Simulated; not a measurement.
Relaxation of the outer planes of the (11-20) surface of WC-type WN in its 1x1 cell (cut with top plane N + W, bottom plane N + W), outermost plane spacing 1.43 Å in the ideal cut.

All values below come from PBE (plane waves to 420 eV, PAW).

Model: 16-atom slab, N8W8, 10.0 Å thick at the start (thin: gaps and levels are the slab's own), 13x8x1 mesh, Fermi-Dirac 0.1 eV, dipole correction, all atoms relaxed; start symmetry kept, larger cells not searched; no spin, no spin-orbit, no U.

| plane | atoms | bulk spacing to the next (Å) | relaxed spacing (Å) | change (%) | rumpling (Å) |
|---|---|---|---|---|---|
| 1 | W + N | 1.434 | 1.261 | -12.1 | 0.10 (N outermost) |
| 2 | W + N | 1.434 | 1.483 | 3.4 | 0.06 (W outermost) |
